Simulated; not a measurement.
Pressure series in GaN

Start from GaN in the zinc blende structure (space group F-43m, No. 216).

```cif
data_Ga4N4
_chemical_formula_sum 'N4 Ga4'
_space_group_name_H-M_alt 'F-43m'
_space_group_IT_number 216
_space_group_name_Hall 'F -4 2 3'
_cell_length_a 4.49811
_cell_length_b 4.49811
_cell_length_c 4.49811
_cell_angle_alpha 90.000
_cell_angle_beta 90.000
_cell_angle_gamma 90.000
loop_
_atom_site_label
_atom_site_type_symbol
_atom_site_symmetry_multiplicity
_atom_site_Wyckoff_symbol
_atom_site_fract_x
_atom_site_fract_y
_atom_site_fract_z
_atom_site_occupancy
N1 N 4 d 0.75000 0.75000 0.75000 1
Ga1 Ga 4 a 0.00000 0.00000 0.00000 1
```
(The calculation used a cell of 2 atoms; values per cell refer to that cell.)

Cell and atoms are relaxed at each pressure.

The values are results of Kohn–Sham DFT with the PBEsol functional, run with PAW and 420 eV plane waves, no SOC, not measurements.

Notes on the quantities. enthalpy: H = E + PV relative to the base's energy; hole mass: degenerate bands, along [100].

| variant | enthalpy | band gap | hole mass |
|---|---|---|---|
| base | – | 1.70 eV | 0.16, 0.86, 0.86 mₑ (at Γ) |
| pressure −2 GPa | -0.14 eV/atom | 1.63 eV | 0.15, 0.87, 0.87 mₑ (at Γ) |
| pressure −1 GPa | -0.07 eV/atom | 1.67 eV | 0.16, 0.87, 0.87 mₑ (at Γ) |
| pressure 1.8 GPa | +0.13 eV/atom | 1.76 eV | 0.16, 0.86, 0.86 mₑ (at Γ) |
| pressure 4.2 GPa | +0.30 eV/atom | 1.84 eV | 0.17, 0.85, 0.85 mₑ (at Γ) |
| pressure 9 GPa | +0.62 eV/atom | 1.98 eV | 0.18, 0.84, 0.84 mₑ (at Γ) |
| pressure 18 GPa | +1.23 eV/atom | 2.21 eV | 0.20, 0.82, 0.82 mₑ (at Γ) |
| pressure 30 GPa | +2.00 eV/atom | 2.47 eV | – |
| pressure 45 GPa | +2.92 eV/atom | [?] | [?] |
| pressure 60 GPa | +3.80 eV/atom | 2.99 eV | 0.26, 0.76, 0.76 mₑ (at Γ) |

Problem. Some entries are withheld; estimate them.

Solution. 
- pressure 45 GPa, band gap: 2.75 eV
- pressure 45 GPa, hole mass: 0.24, 0.78, 0.78 mₑ (at Γ)

Load acts through the strain it causes; cell and atoms are relaxed under it. Masses are band curvatures over ±0.01 Å⁻¹ around the edge. Whether these cells are dynamically stable was not tested. Tetrahedral semiconductors of this kind turn to denser phases somewhere between about 1 and 50 GPa; those were not computed, so compressed cells here can lie past the real transition. This is not the structure that GaN has at room temperature and ambient pressure.
